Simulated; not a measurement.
Base system: AlSb in the zinc blende structure (space group F-43m, No. 216; a = 6.1772 Å). Axes: x, y, z lie along the cube axes.

Level of theory: r2SCAN, no spin-orbit coupling.

The change: the cell is stretched by 1.82 % along y with no lateral relaxation, atoms relaxed at fixed cell.

Q: Predict the stress tensor and what it implies for the stiffness.

A: Stress of the strained cell less that of the base (GPa, compression positive):
```
  -0.69    0.00    0.00
   0.00   -1.54    0.00
   0.00    0.00   -0.69
```

Then −Δσ_ii/ε with ε = 0.0182 gives secant stiffness values (nonlinear terms included at this strain): C22 ≈ 85 GPa, C12 ≈ 38 GPa and C23 ≈ 38 GPa.

Whether these cells are dynamically stable was not tested.
